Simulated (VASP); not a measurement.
## SrTiO3: energy against the displacement of an atom

SrTiO3 (cubic perovskite, Pm-3m, 11.831 Å³/atom and stress up to 0.24 GPa in the relaxed cell, cube axes along x, y and z) under a displacement u of the O atom at (1.948, 1.948, 0.000) Å, one of 5 in the cell, and of all its periodic images, along (1, 1, 1). PBEsol in VASP (plane waves, PAW), 600 eV, 8×8×8 Γ-centred mesh, Gaussian smearing 0.05 eV; the cell and the other atoms are held.

Here q stands for square of the displacement and y for E less E0.

| square of the displacement (Å²) | E less E0 (meV/cell) |
|---|---|
| 0.0000 | 0.0 |
| 0.0004 | 1.3 |
| 0.0016 | 5.2 |
| 0.0049 | 16.1 |
| 0.0324 | ? |

Task: Fit y against q with a straight line, and predict the withheld value at q = 0.0324.

Result: Means: q 0.0017250, y 5.65. About the means, the sum of products is 0.048745 and the sum of squares of q is 1.4827e-5; the slope is their ratio. Least squares gives y = -0.02 + 3287·q. Residuals (row less fit): 0.02, 0.01, -0.04, 0.01; standard error 0.03 (degrees of freedom: 2). By symmetry the energy is the same for u and −u. Twice the slope is the force constant of this zone-centre displacement, 6.57 ± 0.02 eV/Å². At the withheld row, y = -0.02 + 3287 × 0.0324 = 106.48 meV/cell. The calculation gives 108.9 meV/cell, 2.42 meV/cell above the prediction (2.2 % of the range of y in the table). The row lies outside the fitted rows, so this is an extrapolation. The scatter of the fitted rows lies at the last printed digit.

A polynomial of degree 2 through the 6 other runs of the series gives 108.9 there, so most of the miss is curvature that the fit leaves out. The primitive cell has no room for tilts of the octahedra that alternate from cell to cell. SrTiO3 is here the ideal cubic form; the compound is cubic at room temperature and distorts at low temperature. Rows are the converged runs of the series near zero and its far end, less any whose ions stayed unrelaxed beside relaxed ones; series whose fitted rows scatter by over a few per cent of the range, as at a crossing or softening among them, aren't shown in this form. Most that stay on the fit to the last digits aren't either.
